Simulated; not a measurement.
# A computed series for AlV4C3: pressure series

The reference is AlV₄C₃ (space group P6_3/mmc, No. 194; a cell from a computed database, its experimental status unchecked).

```
CELL_PARAMETERS angstrom
      2.89065     0.00000     0.00000
     -1.44533     2.50338     0.00000
      0.00000     0.00000    22.57372
ATOMIC_POSITIONS crystal
  Al 0.33333 0.66667 0.25000
  Al 0.66667 0.33333 0.75000
  V  0.00000 0.00000 0.84558
  V  0.00000 0.00000 0.15442
  V  0.00000 0.00000 0.34558
  V  0.00000 0.00000 0.65442
  V  0.66667 0.33333 0.94564
  V  0.33333 0.66667 0.05436
  V  0.33333 0.66667 0.44564
  V  0.66667 0.33333 0.55436
  C  0.66667 0.33333 0.39244
  C  0.33333 0.66667 0.60756
  C  0.33333 0.66667 0.89244
  C  0.66667 0.33333 0.10756
  C  0.00000 0.00000 0.50000
  C  0.00000 0.00000 0.00000
```

Cell and atoms are relaxed at each pressure.

All numbers come from PBEsol (PAW; 420 eV plane waves; no spin-orbit coupling).

Notes on the quantities. enthalpy: H = E + PV relative to the base's energy.

```
change                 enthalpy  lattice parameter a
----------------  -------------  -------------------
base                          –             289.1 pm
pressure −2 GPa   -0.13 eV/atom             289.8 pm
pressure −1 GPa   -0.06 eV/atom             289.4 pm
pressure 0.3 GPa  +0.02 eV/atom             289.0 pm
pressure 0.7 GPa  +0.04 eV/atom             288.8 pm
pressure 1.5 GPa  +0.10 eV/atom             288.5 pm
pressure 3 GPa    +0.19 eV/atom             287.9 pm
pressure 5 GPa    +0.32 eV/atom             287.2 pm
pressure 7.5 GPa  +0.47 eV/atom             286.4 pm
pressure 10 GPa   +0.62 eV/atom             285.5 pm
```

Load acts through the strain it causes; cell and atoms are relaxed under it. No phonon test of stability was made. No other phases were tried under pressure. Starting moments died away, wholly or in part, for the base; another magnetic solution may exist. All final runs are without spin polarisation.
